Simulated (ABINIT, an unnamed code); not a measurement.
An ABINIT input for a self-consistent single point of YAl₃Ag (Imm2, 5 atoms in the cell) (DFT, LDA (PW92), plane waves, norm-conserving pseudopotentials (PseudoDojo nc-sr-04 LDA standard)):

```
# YAl3Ag, PseudoDojo nc-sr-04 LDA standard
pp_dirpath "./"
pseudos "Y.upf, Al.upf, Ag.upf"
acell 3*1.0 Angstrom
rprim
        -2.1098980000    2.1188900000    5.7084470000
         2.1098980000   -2.1188900000    5.7084470000
         2.1098980000    2.1188900000   -5.7084470000
natom 5
ntypat 3
znucl 39 13 47
typat 1 2 2 2 3
xred
         0.0001400000    0.0001400000    0.0000000000
         0.2498500000    0.7498500000    0.5000000000
         0.6096600000    0.6096600000    0.0000000000
         0.3901400000    0.3901400000    0.0000000000
         0.7502000000    0.2502000000    0.5000000000
ecut 86 Ry
ixc 7
occopt 3
tsmear 0.00183747
nband 27
kptopt 1
ngkpt 7 7 7
nshiftk 1
shiftk 0 0 0
nstep 60
tolvrs 1.0e-10
prtwf 0
prtden 0
prtvol 1
enunit 1
```

Q: Give the unnamed-code input for the same structure, mesh, smearing and functional.

A: This is the input that was run; spellings and numerical settings could be chosen otherwise.

Unnamed-code input:
```yaml
crystal:
  lattice:
    - [-2.10989800, 2.11889000, 5.70844700]
    - [2.10989800, -2.11889000, 5.70844700]
    - [2.10989800, 2.11889000, -5.70844700]
  atoms:
    - { symbol: Y, position: [0.00014000, 0.00014000, 0.00000000] }
    - { symbol: Al, position: [0.24985000, 0.74985000, 0.50000000] }
    - { symbol: Al, position: [0.60966000, 0.60966000, 0.00000000] }
    - { symbol: Al, position: [0.39014000, 0.39014000, 0.00000000] }
    - { symbol: Ag, position: [0.75020000, 0.25020000, 0.50000000] }
basis:
  ecutwfc: 420.0
kpoints:
  mp_grid: { grid: [7, 7, 7] }
hamiltonian:
  xc: lda
  pseudopotentials: { paw: { folder: ./paw }, kind: paw }
scf:
  occupations: { method: fermi_dirac, width: 0.05 }
output:
  forces: true
  eigenvalues: true
  stress: true
```

Basis settings and potentials, where a program has them, do not carry over. This input uses DFT, LDA (PW92), plane waves, PAW files made with PBE. LDA parametrisations can differ slightly between programs.

The starting cell comes from a database of computed structures (which also holds hypothetical and non-ambient phases and stackings), without a prior relaxation at this level. Its lattice was rescaled by a random factor within 2.5 % of one.
